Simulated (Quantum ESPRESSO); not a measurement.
Input and output of a self-consistent single point for ZnGa2Te4 (I-4, 7 atoms in the cell) (Quantum ESPRESSO).

Level of theory: PBEsol, GBRV 1.5 ultrasoft (PBESOL) pseudopotentials (plane waves; Quantum ESPRESSO).

```
CELL_PARAMETERS angstrom
     -3.00686     3.00686     5.96169
      3.00686    -3.00686     5.96169
      3.00686     3.00686    -5.96169
ATOMIC_POSITIONS crystal
  Zn 0.00000 0.00000 0.00000
  Ga 0.50000 0.50000 0.00000
  Ga 0.25000 0.75000 0.50000
  Te 0.39751 0.89436 0.02697
  Te 0.10564 0.13261 0.50315
  Te 0.86739 0.37054 0.97303
  Te 0.62946 0.60249 0.49685
```

Reference input (self-consistent single point, DFT, PBEsol, plane waves, GBRV 1.5 ultrasoft (PBESOL) pseudopotentials): ecutwfc = 50 Ry; ecutrho = 250 Ry; occupations = fixed; potentials = {Zn: zn_pbesol_v1.uspp.F.UPF, Ga: ga_pbesol_v1.4.uspp.F.UPF, Te: te_pbesol_v1.uspp.F.UPF}; K_POINTS = automatic 4 4 4 0 0 0; nbnd = 47; conv_thr = 1e-11 Ry. This run's input differs from it in these lines:

```diff
@@ -18,3 +18,3 @@
 &electrons
-   conv_thr = 1.0e-11
+   conv_thr = 7.3e-06
 /
```

Log, with long lists cut:

```
     Self-consistent Calculation

     iteration #  1     ecut=    50.00 Ry     beta= 0.70

     total energy              =   -1333.73556181 Ry
     estimated scf accuracy    <      75.70152228 Ry

     iteration #  2     ecut=    50.00 Ry     beta= 0.70

     total energy              =   -1365.41186541 Ry
     estimated scf accuracy    <     327.19510468 Ry

     iteration #  3     ecut=    50.00 Ry     beta= 0.70

     total energy              =   -1400.78392730 Ry
     estimated scf accuracy    <      22.66071586 Ry

   [... 8 blocks of this kind left out ...]

     iteration # 12     ecut=    50.00 Ry     beta= 0.70

     total energy              =   -1397.13376711 Ry
     estimated scf accuracy    <       0.00002459 Ry

     iteration # 13     ecut=    50.00 Ry     beta= 0.70
     End of self-consistent calculation

     highest occupied, lowest unoccupied level (ev):     5.4594    6.5092

!    total energy              =   -1397.13377400 Ry
     estimated scf accuracy    <       0.00000163 Ry

     convergence has been achieved in  13 iterations

     Forces acting on atoms (cartesian axes, Ry/au):

     atom    1 type  1   force =     0.00000000    0.00000000    0.00000000
     atom    2 type  2   force =     0.00000000    0.00000000    0.00000000
     atom    3 type  2   force =     0.00000000    0.00000000    0.00000000
     atom    4 type  3   force =     0.00440477    0.00212538    0.00268815
     atom    5 type  3   force =     0.00212538   -0.00440477   -0.00268815
     atom    6 type  3   force =    -0.00440477   -0.00212538    0.00268815
   [... lines left out ...]
     Total force =     0.011162     Total SCF correction =     0.001222
   [... lines left out ...]
     SCF correction compared to forces is large: reduce conv_thr to get better values

          total   stress  (Ry/bohr**3)                   (kbar)     P=      -11.03
  -0.00007293   0.00000000   0.00000000          -10.73        0.00        0.00
  -0.00000000  -0.00007293   0.00000000           -0.00      -10.73        0.00
   0.00000000   0.00000000  -0.00007907            0.00        0.00      -11.63

   JOB DONE.
```

The run converged in 13 iterations. Against the reference run the free energy hardly moves (within 1 meV/atom), the pressure goes from -0.94 to -1.10 GPa, the largest force stays at 0.143 eV/Å and the gap on the mesh stays at 1.050 eV. The full log also holds: “SCF correction compared to forces is large: reduce conv_thr to get better values”.

The starting cell comes from a database of computed structures (which also holds hypothetical and non-ambient phases and stackings), without a prior relaxation at this level. Spin-orbit coupling is off.

Cost on one core of a shared machine: roughly 5 min.
